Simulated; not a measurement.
Structures of equal composition on the (111) surface of fcc Pd: a layer of Cr in place of the second plane; a layer of Cr in place of the third plane. The slabs share one bottom face, and each structure is named by its start. These are constructed structures in small cells; real faces may alloy, dewet or reconstruct in larger ones, and not all known structures of the face are among them. Slabs of about 11 Å with all that they carry, Fermi-Dirac smearing of 0.1 eV. Bottom of the slabs: a bare face, its two planes held. Relaxed from the named starts with such symmetry as they have, on meshes of like density; energies extrapolated to zero smearing; no spin-orbit coupling, no U. Both ran spin-polarised in 1x1 cells, which keep all Cr moments of a layer parallel (ferromagnetic). Antiferromagnetic order within the layer, to which Cr tends, was not tried and could change so close a ranking.

The numbers are results of PBE (plane waves to 420 eV, PAW), not measurements.

### Question
Order them by energy per 1x1 cell (lowest first) at the level PBE.

### Answer
a layer of Cr in place of the second plane (0.000 eV [spin, 2.2 μB a cell]), a layer of Cr in place of the third plane (0.023 eV [spin, 1.8 μB a cell])
